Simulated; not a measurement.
Starting geometry of a relaxation of a model of amorphous Al28O42Ru, as a machine-learned potential (CHGNet) left it. It is a model cell: composition and starting density were chosen by hand, and all elements were melted together.

```xyz
71
Lattice="9.1883 0.0000 0.0000 0.0000 9.1883 0.0000 0.0000 0.0000 9.1883" Properties=species:S:1:pos:R:3 pbc="T T T"
Al     6.7759     5.2493     7.6670
Al     6.9575     0.5388     1.6654
Al     2.9710     1.2436     8.4540
Al     2.6897     7.9811     3.3146
Al     1.1033     3.3738     6.6815
Al     4.2143     3.1490     6.1149
Al     1.4008     5.3796     0.3276
Al     5.9552     0.2447     5.2862
Al     5.6669     8.5906     8.3221
Al     8.0337     2.3587     8.5167
Al     4.0816     4.3168     2.2841
Al     9.1472     6.4523     2.8467
Al     0.8268     0.0856     0.8619
Al     2.6873     1.9337     4.1086
Al     1.3742     6.2943     5.5145
Al     8.1611     4.4498     4.6877
Al     3.2161     8.6805     6.1442
Al     6.0571     7.0193     2.9642
Al     0.0967     9.1851     6.9722
Al     7.9338     7.1848     0.1385
Al     5.7156     2.4214     3.5857
Al     3.6376     7.8796     0.8776
Al     7.6298     7.2936     5.6972
Al     7.2826     4.3083     1.6560
Al     1.0702     2.9136     1.6100
Al     5.4179     2.7280     9.0978
Al     4.1713     5.6411     8.7315
Al     4.6594     6.0381     5.5809
O      7.2991     5.4472     0.2088
O      5.6671     7.3775     4.8700
O      7.0165     7.2744     7.6859
O      7.5928     9.1397     5.9581
O      5.0696     1.8435     5.2208
O      3.0514     6.9003     5.8833
O      2.1185     4.3811     1.6771
O      4.1324     2.4516     7.8161
O      2.4947     2.6610     5.7569
O      9.0384     8.6419     8.7067
O      7.2459     2.9947     4.4496
O      6.6689     1.0264     9.0165
O      7.8328     7.1158     3.8077
O      6.7028     3.4024     7.9778
O      6.8335     7.9375     1.4579
O      2.6901     6.5049     9.1714
O      8.7287     0.5458     1.9305
O      4.8724     8.9526     6.7353
O      4.9745     7.1468     9.1086
O      1.6874     1.6386     0.4408
O      0.2614     7.4825     6.1893
O      4.3123     4.4851     4.8820
O      4.2507     7.4888     2.5864
O      0.6286     4.6396     5.4469
O      2.0753     0.1914     7.2779
O      2.1442     8.5209     1.7275
O      4.9747     5.2858     7.2037
O      9.1632     1.9680     7.1916
O      0.2239     6.5625     1.0950
O      1.3515     4.3949     8.0719
O      8.5401     4.7622     2.9397
O      7.3313     5.4462     5.9313
O      6.2595     2.6964     1.7201
O      6.3176     0.6627     3.4138
O      3.9597     2.6421     2.9896
O      4.5013     4.2073     0.5152
O      1.4752     6.7386     3.7566
O      4.1770     0.2674     0.1289
O      2.8625     0.1289     4.4851
O      1.2013     2.2908     3.2593
O      8.6670     3.1923     0.7996
O      5.8071     5.2086     2.5813
Ru     8.4421     1.5317     3.6449
```

The numbers are results of PBE, scalar-relativistic without spin-orbit coupling (plane waves to 420 eV, PAW), not measurements. Sampling: the zone centre alone; Fermi-Dirac width 0.01 eV; collinear spin, started from moments on atoms; no Hubbard U, moments started parallel, and no other order was tried (at the end a net moment of 2.0 μB). The cell is held.

Bonds are counted up to Al-Al 2.66 Å, Al-O 2.30 Å, Al-Ru 2.94 Å, O-O 1.58 Å, O-Ru 2.33 Å, Ru-Ru 3.21 Å. Two cations that share two anions don't count as bonded, nor two that share one unless they lie closer than Al-Al 2.59 Å, Al-Ru 2.86 Å, Ru-Ru 3.12 Å.

Task: What does the relaxation do?

Result: The energy falls by 3 meV/atom in 11 steps, and the largest force component goes from 0.45 to 0.006 eV/Å. Self-consistency was reached. Stress components of up to 1.4 GPa stay. Mean coordination at one set of cut-offs (metal atoms count anions alone where O, N, F or Cl are present): Al 4.46 to 4.46, O 3.07 to 3.07, Ru 4.00 to 4.00.

Task: Which 6 atoms move most, and how (Å, apart from the cell's own change and a common shift)?

Result: 
```csv
atom,dx,dy,dz
O58,-0.01,0.11,-0.11
Al27,0.10,0.07,0.06
O47,0.07,0.07,0.06
O39,-0.09,0.05,-0.02
O55,0.05,0.08,0.05
Al11,-0.09,0.02,-0.02
```
